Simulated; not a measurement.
Consider a 64-atom cell of (Al,Ga)As started in the zinc blende structure, site fractions Al 0.500, Ga 0.500, short-range order -0.17 among the nearest mixed sites of the first mixed sublattice (0 is random, a negative value favours unlike neighbours), space group P1 at the end. Its start:

```yaml
crystal:
  lattice:
    - [11.48022, 0.00000, -0.00001]
    - [0.00000, 11.48023, 0.00000]
    - [-0.00001, 0.00000, 11.48021]
  atoms:
    - { symbol: Ga, position: [0.49980, 0.00005, 0.00018] }
    - { symbol: Al, position: [0.74994, 0.25001, 0.99997] }
    - { symbol: Al, position: [0.74996, 0.99997, 0.25013] }
    - { symbol: Ga, position: [0.99987, 0.99993, 0.99985] }
    - { symbol: Ga, position: [0.24990, 0.25005, 0.99978] }
    - { symbol: Al, position: [0.50023, 0.50023, 0.99978] }
    - { symbol: Al, position: [0.75015, 0.74982, 0.00021] }
    - { symbol: Al, position: [0.25025, 0.99981, 0.24979] }
    - { symbol: Ga, position: [0.50018, 0.24998, 0.25006] }
    - { symbol: Ga, position: [0.74994, 0.50003, 0.24995] }
    - { symbol: Ga, position: [0.50030, 0.99994, 0.49995] }
    - { symbol: Al, position: [0.75010, 0.24997, 0.50003] }
    - { symbol: Ga, position: [0.75001, 0.00027, 0.74998] }
    - { symbol: Al, position: [0.00014, 0.49988, 0.00004] }
    - { symbol: Al, position: [0.25014, 0.75007, 0.00001] }
    - { symbol: Ga, position: [0.99982, 0.24995, 0.24999] }
    - { symbol: Ga, position: [0.24999, 0.50017, 0.25002] }
    - { symbol: Al, position: [0.50001, 0.75012, 0.24998] }
    - { symbol: Ga, position: [0.00003, 0.00023, 0.50000] }
    - { symbol: Ga, position: [0.25009, 0.25001, 0.50021] }
    - { symbol: Al, position: [0.49980, 0.49991, 0.50002] }
    - { symbol: Al, position: [0.74975, 0.74997, 0.49978] }
    - { symbol: Al, position: [0.24975, 0.00016, 0.75015] }
    - { symbol: Al, position: [0.49998, 0.25008, 0.74995] }
    - { symbol: Ga, position: [0.75001, 0.49988, 0.74998] }
    - { symbol: Ga, position: [0.99993, 0.74990, 0.24994] }
    - { symbol: Al, position: [0.99980, 0.50019, 0.50021] }
    - { symbol: Ga, position: [0.24998, 0.74976, 0.49997] }
    - { symbol: Al, position: [0.00003, 0.25006, 0.75000] }
    - { symbol: Al, position: [0.25007, 0.49994, 0.75002] }
    - { symbol: Ga, position: [0.49994, 0.74980, 0.74998] }
    - { symbol: Ga, position: [0.00015, 0.74998, 0.75009] }
    - { symbol: As, position: [0.62552, 0.12497, 0.12493] }
    - { symbol: As, position: [0.87502, 0.37501, 0.12455] }
    - { symbol: As, position: [0.87454, 0.12496, 0.37497] }
    - { symbol: As, position: [0.12531, 0.12478, 0.12538] }
    - { symbol: As, position: [0.37513, 0.37510, 0.12489] }
    - { symbol: As, position: [0.62478, 0.62524, 0.12469] }
    - { symbol: As, position: [0.87452, 0.87504, 0.12496] }
    - { symbol: As, position: [0.37456, 0.12476, 0.37478] }
    - { symbol: As, position: [0.62500, 0.37504, 0.37547] }
    - { symbol: As, position: [0.87504, 0.62499, 0.37562] }
    - { symbol: As, position: [0.62493, 0.12541, 0.62497] }
    - { symbol: As, position: [0.87527, 0.37480, 0.62464] }
    - { symbol: As, position: [0.87499, 0.12542, 0.87508] }
    - { symbol: As, position: [0.12495, 0.62497, 0.12455] }
    - { symbol: As, position: [0.37464, 0.87484, 0.12531] }
    - { symbol: As, position: [0.12485, 0.37513, 0.37515] }
    - { symbol: As, position: [0.37549, 0.62496, 0.37503] }
    - { symbol: As, position: [0.62534, 0.87471, 0.37481] }
    - { symbol: As, position: [0.12511, 0.12484, 0.62545] }
    - { symbol: As, position: [0.37531, 0.37526, 0.62516] }
    - { symbol: As, position: [0.62513, 0.62510, 0.62448] }
    - { symbol: As, position: [0.87478, 0.87467, 0.62479] }
    - { symbol: As, position: [0.37500, 0.12485, 0.87449] }
    - { symbol: As, position: [0.62476, 0.37472, 0.87533] }
    - { symbol: As, position: [0.87491, 0.62510, 0.87545] }
    - { symbol: As, position: [0.12524, 0.87533, 0.37479] }
    - { symbol: As, position: [0.12489, 0.62457, 0.62488] }
    - { symbol: As, position: [0.37477, 0.87537, 0.62520] }
    - { symbol: As, position: [0.12466, 0.37530, 0.87481] }
    - { symbol: As, position: [0.37471, 0.62475, 0.87533] }
    - { symbol: As, position: [0.62527, 0.87481, 0.87513] }
    - { symbol: As, position: [0.12553, 0.87511, 0.87491] }
```

The mixing enthalpy is taken against the end members in the zinc blende type, relaxed in the same cell and mesh.

All values below come from PBE (plane waves to 420 eV, PAW). No spin–orbit coupling; PBE gaps are too small against experiment. Its k-point mesh 2×2×2 shifted by 0.5, 0.5, 0.5, Fermi–Dirac width 0.01 eV.

```tsv
end member	weight	volume per atom (Å³)	PBE gap (eV)
AlAs	0.500	23.52	1.51
GaAs	0.500	23.76	0.14
```

Question: Predict the alloy's volume, bond lengths, mixing enthalpy and gap.

Answer: 
```
Property                                                                                                Value
----------------------------------------------------------  -------------------------------------------------
volume per atom                                                                                      23.60 Å³
As–Ga bonds (within 1.22 times the sum of covalent radii)        2.488 Å on average, from 2.486 to 2.491 (64)
Al–As bonds (within 1.22 times the sum of covalent radii)        2.480 Å on average, from 2.479 to 2.482 (64)
mixing enthalpy per site of the mixed sublattice                                                        7 meV
departure of the mean lattice parameter from Vegard's line  under 0.15 %, inside the noise of the relaxations
PBE gap over the mesh and listed points off it                                                        0.95 eV
```
